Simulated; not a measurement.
The parent structure is V3Si in the A15 (Cr3Si type) structure (space group Pm-3n, No. 223; a = 4.7012 Å). Axes: x, y, z lie along the cube axes.

Level of theory: PBE, PAW, cutoff 420 eV, without spin-orbit coupling.

Strains are applied to the cell and any free atomic positions relax; under biaxial strain the out-of-plane vector relaxes too.

One change was made to it. Results:

The energy grows by 58 meV/atom; the band gap is still zero; the volume per atom drops by 0.674 Å³ to 12.31 Å³; the pressure (mean of the normal stresses, compression positive) goes from zero to 12.4 GPa.

### Question
Which of these changes matches the shifts?
A. uniaxial strain ε_zz = −3.67 %
B. biaxial strain −4.65 %, plane normal [001], relaxed out of plane
C. strain tensor (xx, yy, zz, yz, xz, xy) = (+0.18, +1.13, +0.05, +0.23, +0.77, −1.61) %

### Answer
B, biaxial strain −4.65 %, plane normal [001], relaxed out of plane. For comparison, the energy relative to the base in the other runs: uniaxial strain ε_zz = −3.67 % gives +16 meV/atom; strain tensor (xx, yy, zz, yz, xz, xy) = (+0.18, +1.13, +0.05, +0.23, +0.77, −1.61) % gives +5.0 meV/atom.

Without a gap, meshes like the base's 10×10×10 leave anisotropic stresses uncertain by several tenths of a GPa, and small strain energies with them. No phonon test of stability was made. Seeded moments were not kept for the base. All final runs are without spin polarisation.
